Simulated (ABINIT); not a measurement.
## Convergence test for Ge₂Sb₂Te₅ (P-3m1, 9 atoms in the cell)

```xyz
9
Lattice="4.1834 0.0000 0.0000 -2.0917 3.6229 0.0000 0.0000 0.0000 17.6553" Properties=species:S:1:pos:R:3 pbc="T T T"
Ge     0.0000     0.0000     5.8660
Ge     0.0000     0.0000    11.7893
Sb     0.0000     2.4153     1.9890
Sb     2.0917     1.2076    15.6663
Te     0.0000     0.0000     0.0000
Te     0.0000     2.4153    13.9497
Te     2.0917     1.2076     3.7057
Te     0.0000     2.4153     7.2570
Te     2.0917     1.2076    10.3983
```

Computed with LDA (PW92), norm-conserving pseudopotentials (PseudoDojo nc-sr-04 LDA standard) (plane waves; ABINIT 10.0.3).

The starting cell comes from a database of computed structures (which also holds hypothetical and non-ambient phases and stackings), without a prior relaxation at this level. Its lattice was rescaled by a random factor within 2.5 % of one. Spin-orbit coupling is off.

Held fixed: pseudos = [Ge.upf, Sb.upf, Te.upf]; ecut = 1143 eV; occopt = 7; tsmear = 0.00183747 Ha; nshiftk = 1; shiftk = 0 0 0; potentials = PseudoDojo nc-sr-04 LDA standard; nband = 85; kptopt = 1; nstep = 50; tolvrs = 1e-12.

ΔF is the free energy per atom less that of the last row (5 5 1).

| ngkpt | ΔF (meV/atom) | pressure (GPa) | largest force (eV/Å) | gap on the mesh (eV) | k-points | plane waves |
|---|---|---|---|---|---|---|
| 1 1 1 | 4256.2 | 32.80 | 1.840 | – | 1 | 11755 |
| 2 2 1 | 269.1 | 2.42 | 0.765 | – | 2 | 11755 |
| 3 3 1 | 1.74 | -0.84 | 0.274 | 0.163 | 3 | 23518 |
| 4 4 1 | -7.4 | -1.11 | 0.105 | 0.186 | 4 | 23514 |
| 5 5 1 | 0.00 | -1.07 | 0.145 | 0.199 | 5 | 23522 |

Pressure within 0.1 GPa of the last row: from ngkpt = 4 4 1 on; the one before it is off by 0.23 GPa. Only the last setting checks this, so the series should go further.

Gap on the mesh within 0.02 eV of the last row: from ngkpt = 4 4 1 on; the one before it is off by 0.037 eV. Only the last setting checks this, so the series should go further.

Gaps are taken between levels on the mesh. The plane-wave counts of the first two rows are about half the others because ABINIT stores only half of the coefficients at k-points that time reversal maps onto themselves; the cutoff and the basis quality are the same in all rows.
